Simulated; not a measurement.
```xyz
40
Lattice="3.3299 0.0000 0.0000 0.0000 3.3299 0.0000 0.0000 0.0000 47.8146" Properties=species:S:1:pos:R:3 pbc="T T T"
Cd     0.0000     0.0000    -0.0163
O      1.6650     1.6650    -0.1024
Cd     1.6650     1.6650     2.4134
O      0.0000     0.0000     2.3258
Cd     0.0000     0.0000     4.8361
O      1.6650     1.6650     4.7797
Cd     1.6650     1.6650     7.2551
O      0.0000     0.0000     7.2182
Cd     0.0000     0.0000     9.6720
O      1.6650     1.6650     9.6543
Cd     1.6650     1.6650    12.0877
O      0.0000     0.0000    12.0877
Cd     0.0000     0.0000    14.5034
O      1.6650     1.6650    14.5211
Cd     1.6650     1.6650    16.9203
O      0.0000     0.0000    16.9572
Cd     0.0000     0.0000    19.3393
O      1.6650     1.6650    19.3957
Cd     1.6650     1.6650    21.7620
O      0.0000     0.0000    21.8496
Cd     0.0000     0.0000    24.1917
O      1.6650     1.6650    24.2778
Zr     1.6650     1.6650    26.5421
C      0.0000     0.0000    26.6195
Zr     0.0000     0.0000    28.9295
C      1.6650     1.6650    28.9193
Zr     1.6650     1.6650    31.2840
C      0.0000     0.0000    31.2837
Zr     0.0000     0.0000    33.6407
C      1.6650     1.6650    33.6381
Zr     1.6650     1.6650    35.9950
C      0.0000     0.0000    35.9950
Zr     0.0000     0.0000    38.3493
C      1.6650     1.6650    38.3519
Zr     1.6650     1.6650    40.7060
C      0.0000     0.0000    40.7063
Zr     0.0000     0.0000    43.0605
C      1.6650     1.6650    43.0707
Zr     1.6650     1.6650    45.4479
C      0.0000     0.0000    45.3705
```

Computed with PBE (plane waves to 420 eV, PAW). Spin–orbit coupling is left out. Its k-point mesh 11×11×1, Fermi–Dirac width 0.05 eV.

**Question.** This cell holds two materials in layers. Name them. One sets the in-plane lattice: how far is the bulk of the other strained when held on it, in plane and along the normal (relaxed), relative to its own free lattice?

**Answer.** A (001) superlattice of 11 layers of CdO and 9 of ZrC (both in the rock salt type), in-plane lattice that of ZrC; the cell holds Cd11O11Zr9C9.
| Item | Result |
|---|---|
| strain of bulk CdO held on this lattice, in plane and along the normal | -1.23 %, then +1.40 % |
